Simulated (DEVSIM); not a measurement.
Device: abrupt In0.49Ga0.51P p-n junction, at 300 K.

```
layer (left to right)       material  thickness (μm)  Nd (cm⁻³)  Na (cm⁻³)  τn (s)  τp (s)
---------------------  -------------  --------------  ---------  ---------  ------  ------
1                      In0.49Ga0.51P            34.0          -     2.9e15  4.3e-8  4.3e-8
2                      In0.49Ga0.51P            4.10     2.1e17          -  4.3e-8  4.3e-8
```

Left contact: ohmic. Right contact: ohmic. Voltage is applied to the left contact. Recombination: SRH at mid-gap. Mobility is constant in doping.

The device is made up for the run: typed textbook-type constants, with dimensions and the other settings drawn at random. Values at 300 K.

| parameter | In0.49Ga0.51P |
|---|---|
| gap (eV) | 1.89 |
| affinity (eV) | 4 |
| permittivity | 11.8 |
| Nc (cm⁻³) | 9e17 |
| Nv (cm⁻³) | 1.3e19 |
| μn (cm²/Vs) | 1500 |
| μp (cm²/Vs) | 80 |

Simulated with DEVSIM: 1D drift-diffusion, Boltzmann statistics, complete ionisation; no tunnelling, impact ionisation, image-force lowering or self-heating.

The thickness of layer 1 was swept, all else fixed.

| thickness of layer 1 (μm) | dark forward voltage at 1 A/cm² (V) |
|---|---|
| 6.8 | 1.438 |
| 12 | 1.453 |
| 20 | 1.472 |
| 34 | 1.500 |
| 58 | 1.559 |
| 100 | 1.669 |
| 170 | 1.856 |

From the first row to the last the dark forward voltage at 1 A/cm² goes from 1.438 to 1.856.
